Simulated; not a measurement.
Amorphous cells of 8 compositions: the gap between the highest filled and lowest empty level at the zone centre, by PBE and by a single point of r2SCAN on the same geometry (PBE, scalar-relativistic without spin-orbit coupling (plane waves to 420 eV, PAW); r2SCAN at 500 eV). The networks come from melt-quench runs on the CHGNet potential at compositions and starting densities chosen by hand, with anions pushed apart in the CHGNet dynamics, and DFT then relaxed them. The cells are small and were quenched far faster than real films, so single cells scatter. Defect or tail levels can set these gaps. In G the two hydrogens add two electrons to a charge-balanced oxide. These most likely fill the lowest conduction level, so that G's value is a spacing within the conduction band and not a band gap. The rows are the first to finish with both values and no moments.

```json
[
 {"cell": "A (In6Ga6Zn14O32, 5.61 g/cm3)", "PBE gap x (eV)": "0.66", "r2SCAN gap y (eV)": "1.04"},
 {"cell": "B (In9Ga9Zn9O36, 5.90 g/cm3)", "PBE gap x (eV)": "0.66", "r2SCAN gap y (eV)": "withheld"},
 {"cell": "C (In12Ga6Zn6O33, 5.43 g/cm3)", "PBE gap x (eV)": "0.69", "r2SCAN gap y (eV)": "1.12"},
 {"cell": "D (In10Ga10Zn5O35, 5.98 g/cm3)", "PBE gap x (eV)": "0.80", "r2SCAN gap y (eV)": "1.27"},
 {"cell": "E (In6Ga12Zn6O33, 5.54 g/cm3)", "PBE gap x (eV)": "1.10", "r2SCAN gap y (eV)": "1.59"},
 {"cell": "F (Ga28O42, 4.95 g/cm3)", "PBE gap x (eV)": "1.19", "r2SCAN gap y (eV)": "1.71"},
 {"cell": "G (In9Ga9Zn9O36H2, 5.83 g/cm3)", "PBE gap x (eV)": "2.62", "r2SCAN gap y (eV)": "2.66"},
 {"cell": "H (Al42O63, 3.19 g/cm3)", "PBE gap x (eV)": "3.43", "r2SCAN gap y (eV)": "4.08"}
]
```

Question: Fit a straight line through the 7 full rows and predict the withheld value for B (In9Ga9Zn9O36, 5.90 g/cm3).

Answer: Means: x = 1.499, y = 1.924. Slope = Σ(Δx Δy) / Σ(Δx²) = 7.037 / 7.087 = 0.993; the r.m.s. residual is 0.176. Prediction: 1.924 + 0.993 × (0.66 − 1.499) = 1.09. The run gave 1.11, 0.02 above the line. G lies furthest from the line, well below it: a spacing within the conduction band need not widen from PBE to r2SCAN as a band gap does. B lies close to A and C in PBE gap, and these rows also fall near the line.
